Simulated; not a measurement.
# Hf: response to strain

The reference is Hf in the hcp (Mg type) structure (space group P6_3/mmc, No. 194; a = 3.117 Å, c = 4.950 Å; relaxed with 0.1 eV smearing). Axes: x lies along a and z along c of the hexagonal cell.

Strains are applied to the cell and any free atomic positions relax.

The values are results of plane-wave PAW DFT at the LDA level (unnamed code 420 eV), no spin-orbit coupling, not measurements.

Candidates:
(a) tensor shear ε_xz = +2.00 %
(b) tensor shear ε_xz = +1.14 %
(c) tensor shear ε_xz = +0.29 %
(d) tensor shear ε_xz = +1.71 %

Notes on the quantities. energy relative to the base: free energy F.

Q: Order them by energy relative to the base, highest first.

A: (a) tensor shear ε_xz = +2.00 % (+4.5 meV/atom), (d) tensor shear ε_xz = +1.71 % (+3.3 meV/atom), (b) tensor shear ε_xz = +1.14 % (+1.5 meV/atom), (c) tensor shear ε_xz = +0.29 % (+0.1 meV/atom)

No phonon test of stability was made. The final runs are not spin-polarised.
